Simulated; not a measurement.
Cell and atoms of amorphous Si30N40Ag:

```yaml
crystal:
  lattice:
    - [9.30870, 0.00000, 0.00000]
    - [0.00000, 9.30870, 0.00000]
    - [0.00000, 0.00000, 9.30870]
  atoms:
    - { symbol: Si, position: [0.75782, 0.00455, 0.03809] }
    - { symbol: Si, position: [0.54805, 0.79922, 0.91645] }
    - { symbol: Si, position: [0.87023, 0.80526, 0.30046] }
    - { symbol: Si, position: [0.51541, 0.35639, 0.91594] }
    - { symbol: Si, position: [0.13587, 0.99938, 0.29269] }
    - { symbol: Si, position: [0.49605, 0.48872, 0.60944] }
    - { symbol: Si, position: [0.06802, 0.92981, 0.73432] }
    - { symbol: Si, position: [0.08270, 0.12613, 0.99028] }
    - { symbol: Si, position: [0.26350, 0.19382, 0.72745] }
    - { symbol: Si, position: [0.34991, 0.20916, 0.47191] }
    - { symbol: Si, position: [0.85715, 0.33008, 0.03069] }
    - { symbol: Si, position: [0.56925, 0.45982, 0.36141] }
    - { symbol: Si, position: [0.28637, 0.67965, 0.74593] }
    - { symbol: Si, position: [0.26052, 0.41228, 0.95806] }
    - { symbol: Si, position: [0.02988, 0.55920, 0.26262] }
    - { symbol: Si, position: [0.85548, 0.56448, 0.54590] }
    - { symbol: Si, position: [0.59073, 0.73285, 0.41963] }
    - { symbol: Si, position: [0.72168, 0.51952, 0.86488] }
    - { symbol: Si, position: [0.44906, 0.93813, 0.32913] }
    - { symbol: Si, position: [0.82347, 0.31306, 0.36511] }
    - { symbol: Si, position: [0.84447, 0.98823, 0.47400] }
    - { symbol: Si, position: [0.00170, 0.81753, 0.04544] }
    - { symbol: Si, position: [0.38159, 0.90390, 0.63604] }
    - { symbol: Si, position: [0.12627, 0.31203, 0.24374] }
    - { symbol: Si, position: [0.00903, 0.58419, 0.80065] }
    - { symbol: Si, position: [0.62341, 0.15744, 0.27647] }
    - { symbol: Si, position: [0.18452, 0.47382, 0.53969] }
    - { symbol: Si, position: [0.49966, 0.61265, 0.09700] }
    - { symbol: Si, position: [0.81640, 0.82919, 0.77125] }
    - { symbol: Si, position: [0.25504, 0.80939, 0.13431] }
    - { symbol: N, position: [0.98973, 0.80389, 0.86109] }
    - { symbol: N, position: [0.46216, 0.11788, 0.35251] }
    - { symbol: N, position: [0.12154, 0.09602, 0.81023] }
    - { symbol: N, position: [0.16610, 0.46723, 0.34556] }
    - { symbol: N, position: [0.15401, 0.28956, 0.05614] }
    - { symbol: N, position: [0.89742, 0.95143, 0.65202] }
    - { symbol: N, position: [0.89916, 0.63433, 0.36162] }
    - { symbol: N, position: [0.94299, 0.37491, 0.21245] }
    - { symbol: N, position: [0.63620, 0.64675, 0.97660] }
    - { symbol: N, position: [0.27578, 0.88232, 0.29764] }
    - { symbol: N, position: [0.33094, 0.57109, 0.60623] }
    - { symbol: N, position: [0.09930, 0.69038, 0.14073] }
    - { symbol: N, position: [0.98996, 0.93047, 0.37133] }
    - { symbol: N, position: [0.20707, 0.83649, 0.67014] }
    - { symbol: N, position: [0.78087, 0.13541, 0.38855] }
    - { symbol: N, position: [0.03957, 0.56715, 0.61797] }
    - { symbol: N, position: [0.53171, 0.62015, 0.27556] }
    - { symbol: N, position: [0.68622, 0.35173, 0.97635] }
    - { symbol: N, position: [0.47060, 0.84634, 0.49177] }
    - { symbol: N, position: [0.35426, 0.28205, 0.85788] }
    - { symbol: N, position: [0.18197, 0.16843, 0.33590] }
    - { symbol: N, position: [0.69195, 0.91766, 0.87804] }
    - { symbol: N, position: [0.84319, 0.85112, 0.12210] }
    - { symbol: N, position: [0.41487, 0.45724, 0.04736] }
    - { symbol: N, position: [0.61638, 0.06445, 0.12372] }
    - { symbol: N, position: [0.73421, 0.84997, 0.41300] }
    - { symbol: N, position: [0.18951, 0.56590, 0.86783] }
    - { symbol: N, position: [0.36697, 0.08547, 0.62292] }
    - { symbol: N, position: [0.66633, 0.34135, 0.26818] }
    - { symbol: N, position: [0.85327, 0.38360, 0.52399] }
    - { symbol: N, position: [0.80760, 0.64755, 0.72394] }
    - { symbol: N, position: [0.12675, 0.96152, 0.08431] }
    - { symbol: N, position: [0.20866, 0.29714, 0.58675] }
    - { symbol: N, position: [0.44319, 0.78651, 0.77010] }
    - { symbol: N, position: [0.89854, 0.14173, 0.01557] }
    - { symbol: N, position: [0.57493, 0.45063, 0.76597] }
    - { symbol: N, position: [0.90569, 0.47375, 0.91038] }
    - { symbol: N, position: [0.41038, 0.77370, 0.05088] }
    - { symbol: N, position: [0.63854, 0.57287, 0.50831] }
    - { symbol: N, position: [0.45993, 0.36456, 0.47451] }
    - { symbol: Ag, position: [0.92789, 0.24171, 0.68809] }
```

Methods: PBE, scalar-relativistic without spin-orbit coupling; r2SCAN, scalar-relativistic without spin-orbit coupling; HSE06, scalar-relativistic without spin-orbit coupling. Neutral PBE cell, which sets geometry, pressure and energy: sampling: a 2×2×2 Γ-centred mesh; Fermi-Dirac width 0.02 eV; collinear spin, started from a total moment of 1 μB. In the spin-polarised cell the level spacing at the Fermi energy can part levels of unlike spin. Exact exchange is cut at the faces of this 9 Å cell, which leaves hybrid gaps a finite-size error.

It comes from a melt-quench run on a machine-learned potential (CHGNet), relaxed afterwards by DFT. N atoms were pushed apart under 1.9 Å during the dynamics, to hinder bonds among them. The hot cell started wider than the set density and was brought back towards it in steps. It is the lowest in DFT energy of 2 quenches. It is a model cell: composition and starting density were chosen by hand, and all elements were melted together. No dispersion term was used. Its density started from a set value of 3.11 and ended at 3.11 g/cm³. The simulated quench (nominally 300 K/ps over its main leg) is rapid and tends to freeze in more defects than a deposited or slowly cooled glass has. Values belong to this one cell and scatter from quench to quench. The volume was held where the preparation left it.

Question: Give the pressure, the energy against reference phases and the spacing of the highest filled and lowest empty levels.

Answer: 
```yaml
Pressure on a 2×2×2 Γ-centred mesh: 4.90 GPa
Largest force and stress component on that mesh (the relaxation ran on the zone centre alone): 0.08 eV/Å and 6.3 GPa
Energy relative to beta Si3N4 + fcc Ag (lowest mix at this level among the phases computed, not always the ambient ones): 0.383 eV/atom
Level spacing at the Fermi energy on a 2×2×2 Γ-centred mesh (PBE): 1.04 eV
Level spacing at the Fermi energy at the zone centre (PBE): 1.18 eV
Level spacing at the Fermi energy at the zone centre (r2SCAN): 1.77 eV
Level spacing at the Fermi energy at the zone centre (HSE06): 2.37 eV
Distance between the nearest levels spread over more than a fifth of the atoms or a third of the atoms of their main element (six at least) (PBE, zone centre): 2.31 eV
net_moment: 1.00 μB
```

Question: At PBE and the zone centre, how localised are the states just below and above the Fermi level (participation number: the atoms over which a state spreads)?

Answer: The highest filled state is spread over 5.4 atoms' worth, largest on Si19, with weights by element (charge in smoothed Voronoi cells) Si 0.54, N 0.46, Ag 0.00. The lowest empty state is spread over 11.0 atoms' worth, largest on Si19, with weights by element (charge in smoothed Voronoi cells) Si 0.52, N 0.45, Ag 0.02.

At PBE the levels at the filled edge of the gap are localised (band-tail or defect states), and the nearest spread-out levels lie 2.3 eV apart at the zone centre.

Neighbours within Si-Si 2.60 Å, Si-N 2.24 Å, Si-Ag 2.82 Å, N-N 1.70 Å, N-Ag 2.59 Å, Ag-Ag 3.19 Å count as bonded. Two cations that share two anions don't count as bonded, nor two that share one unless they lie closer than Si-Si 2.38 Å, Si-Ag 2.74 Å, Ag-Ag 3.10 Å.

Added carriers, by PBE, scalar-relativistic without spin-orbit coupling on the zone centre alone. Charged cells keep the cell fixed and stand in a uniform background, with no image correction, at a width of 0.01 eV; where the count is odd the moment is locked at 1 μB, unless the neutral cell bore moments. Each starts from the undistorted neutral geometry alone. PBE's self-interaction favours spread-out carriers, so it can miss traps that a hybrid finds.

Question: What happens at PBE when the cell takes an extra electron and the atoms relax?

Answer: Relaxation lowers the charged cell by 0.51 eV. The largest moves are Si17 0.17 Å, N56 0.16 Å, N55 0.14 Å, N47 0.11 Å. Bonds formed: Si17-Si19. Made neutral again at that geometry, the cell lies +0.74 eV from the neutral start.

Question: What happens at PBE when the cell takes a hole and the atoms relax?

Answer: Relaxation lowers the charged cell by 1.06 eV. The largest moves are N55 0.63 Å, Si19 0.32 Å, N40 0.28 Å, N49 0.26 Å. Bonds formed: Si19-N55. Made neutral again at that geometry, the cell lies +0.68 eV from the neutral start.

A PBE run started with 1 μB on atoms that lack a bond or may hold spare charge kept moments, at no lower energy.
